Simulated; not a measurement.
An input for (Si,Ge) alloy cell GeSi3 (hexagonal diamond (lonsdaleite) start):

Input:
```yaml
crystal:
  lattice:
    - [-3.900407992, 0.001743077, -6.449052381]
    - [3.900407932, 0.001743041, -6.449052344]
    - [3.900407993, -6.757726166, 0.001826045]
  atoms:
    - { symbol: Ge, position: [0.302344712, 0.630612061, 0.164891297] }
    - { symbol: Ge, position: [0.795503362, 0.13745339, 0.164891283] }
    - { symbol: Si, position: [0.302630933, 0.630634903, 0.671996092] }
    - { symbol: Ge, position: [0.801657427, 0.134214926, 0.667442608] }
    - { symbol: Si, position: [0.703952032, 0.369025209, 0.334926869] }
    - { symbol: Ge, position: [0.202211487, 0.864887184, 0.337324312] }
    - { symbol: Si, position: [0.695796863, 0.371766702, 0.830844391] }
    - { symbol: Si, position: [0.202611139, 0.864952296, 0.830844445] }
    - { symbol: Si, position: [0.886787919, 0.552502763, 0.334285287] }
    - { symbol: Si, position: [0.388190877, 0.054292632, 0.333898182] }
    - { symbol: Si, position: [0.883503915, 0.552513331, 0.831748307] }
    - { symbol: Si, position: [0.384261677, 0.051755698, 0.831748317] }
    - { symbol: Si, position: [0.110488277, 0.446092753, 0.164928646] }
    - { symbol: Si, position: [0.611021469, 0.945559545, 0.164928759] }
    - { symbol: Si, position: [0.115463985, 0.447395913, 0.668068098] }
    - { symbol: Si, position: [0.613573925, 0.946340692, 0.667233106] }
basis:
  ecutwfc: 420
  ecutrho_ratio: 4
  xc_grid: 2
kpoints:
  mp_grid: { grid: [4, 4, 4] }
  band_path: { path: [VBM, CBM], npoints: 4 }
hamiltonian:
  xc: pbe
  dispersion: none
  pseudopotentials: { kind: paw }
scf:
  n_extra_bands: 12
  occupations: { method: fermi_dirac, width: 0.01 }
output:
  forces: true
  stress: true
  eigenstates:
    kpoints:
      - [0.0, 0.0, 0.0]
      - [-0.5, -0.5, 0.0]
    e_range: [-4.0, 6.0]
    localisation: true
relax:
  f_tol: 0.03
  max_steps: 90
  cell: { stress_tol: 0.15 }
```

All values below come from PBE (plane waves to 420 eV, PAW). No spin–orbit coupling. Its k-point mesh 4×4×4, Fermi–Dirac width 0.01 eV.

Question: What does the end of the output print (band table and long remarks left out, numbers rounded to eight decimals)?

Answer: 
```
SCF converged after 4 iterations
Free energy (F): -24809.219369 eV
Harris-Foulkes:  -24809.219369 eV  (|F-HF|=3.64e-10)
Internal energy: -24809.219369 eV  (E = F + TS)
E sigma→0 (E₀):  -24809.219369 eV
Fermi energy:    7.037969 eV
--- Per-component energies (eV) ---
  E_band       = -608.144897
  E_kinetic    = 924.955935
  E_local      = -12647.221410  (includes V_loc(G=0)·N_el)
  E_nonlocal   = 1985.195102
  E_hartree    = 5614.850822
  E_xc         = -962.132217
  E_vxc        = -816.327702  (∫ρ·V_xc dr)
  E_paw        = -14234.047123  (= ΣΔE_a)
  E_vpaw       = -1284.448252  (= ΣTr[D̂ρ^β])
  E_aug_tail   = 0.001295  (compensation charges beyond the density's cutoff)
  E_ewald      = -5490.821773
  E_smearing   = 0.000000  (= −TS)
  E_closure    = 0.000000  (closes the sum)
  Σ components = -24809.219369   (vs F -24809.219369, Δ=0.00e0)
--- Forces (eV/Å), atoms counted from 1 ---
  atom   1  Ge    -0.00032355     0.00221365     0.00676973
  atom   2  Ge     0.00032355     0.00221365     0.00676973
  atom   3  Si    0.00000000     0.00018132     0.00366098
  atom   4  Ge    0.00000000     0.00082448     0.00831240
  atom   5  Si     0.00000000     0.00231818    -0.00701129
  atom   6  Ge     0.00000000    -0.00444363    -0.00786811
  atom   7  Si     0.00030479     0.00193121    -0.00585540
  atom   8  Si    -0.00030479     0.00193121    -0.00585540
  atom   9  Si     0.00000000    -0.00149208    -0.01536542
  atom  10  Si     0.00000000    -0.00163306    -0.00915044
  atom  11  Si     0.00008136    -0.00083295    -0.01220320
  atom  12  Si    -0.00008136    -0.00083295    -0.01220320
  atom  13  Si     0.00501135     0.00029085     0.01071932
  atom  14  Si    -0.00501135     0.00029085     0.01071932
  atom  15  Si    0.00000000     0.00288591     0.01879021
  atom  16  Si    0.00000000    -0.00584606     0.00977229
  max |Σ_I F_I| component: 1.51e-6 eV/Å
--- Stress (GPa, compression-positive) ---
        0.030085       0.000000       0.000000
        0.000000       0.035937      -0.005731
        0.000000      -0.005731      -0.053256
  P = ⅓ Tr σ = 0.0043 GPa (0.043 kbar)
--- Relaxed structure (3 steps of the walk, 3 accepted, 1 SCFs on fresh bases) ---
  F+E_penalty+E_count = -24809.21936881 eV   max|allowed force component| = 1.879e-2 eV/Å   (the final SCF, on the basis selected at the relaxed cell)
  cell:  # Å, volume = 338.4865 Å³
    - [-3.89484329, 0.00053168, -6.43911901]
    - [3.89484329, 0.00053168, -6.43911901]
    - [3.89484329, -6.74830754, 0.00055640]
  atoms:
    - { symbol: Ge, position: [0.30337605, 0.63182544, 0.16411609] }
    - { symbol: Ge, position: [0.79594152, 0.13925996, 0.16411609] }
    - { symbol: Si, position: [0.30309021, 0.63152721, 0.67156301] }
    - { symbol: Ge, position: [0.80241610, 0.13532352, 0.66709258] }
    - { symbol: Si, position: [0.70115664, 0.36724921, 0.33390743] }
    - { symbol: Ge, position: [0.20188017, 0.86352313, 0.33835704] }
    - { symbol: Si, position: [0.69500918, 0.37105667, 0.83094411] }
    - { symbol: Si, position: [0.20200078, 0.86406507, 0.83094411] }
    - { symbol: Si, position: [0.88648300, 0.55246661, 0.33401639] }
    - { symbol: Si, position: [0.38770418, 0.05370429, 0.33399990] }
    - { symbol: Si, position: [0.88408797, 0.55239488, 0.83239593] }
    - { symbol: Si, position: [0.38479080, 0.05169205, 0.83239593] }
    - { symbol: Si, position: [0.11189463, 0.44569974, 0.16574294] }
    - { symbol: Si, position: [0.61144268, 0.94615169, 0.16574294] }
    - { symbol: Si, position: [0.11514933, 0.44742875, 0.66772057] }
    - { symbol: Si, position: [0.61357674, 0.94663177, 0.66694497] }
```

Cost: roughly 12 core-minutes.
